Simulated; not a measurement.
Rh: point defects

Start from a 64-atom supercell of Rh in the fcc (Cu type) structure (space group Fm-3m, No. 225; a = 3.800 Å) at its relaxed geometry.

One neutral defect a cell, atoms relaxed at fixed cell. Both interstitials end in the octahedral site. For Rh this is usually not the stable form: in fcc metals a self-interstitial normally prefers a dumbbell, two atoms sharing one lattice site, which was not run here.

Calculations: r2SCAN, scalar-relativistic without spin-orbit coupling.

Candidates:
(a) S on a Rh site
(b) Li interstitial (started 1.61 Å from the nearest host atom)
(c) Rh interstitial (started 1.90 Å from the nearest host atom)

Order them by largest displacement of a host atom from its site in the perfect cell, highest first.

(c) Rh interstitial (started 1.90 Å from the nearest host atom) (0.39 Å), (b) Li interstitial (started 1.61 Å from the nearest host atom) (0.20 Å), (a) S on a Rh site (0.04 Å)

Neutral defects, no image correction. All final runs are without spin polarisation. All three defect cells have an odd electron count. The S atom relaxes off the centre of the Rh site, towards four of its Rh neighbours.
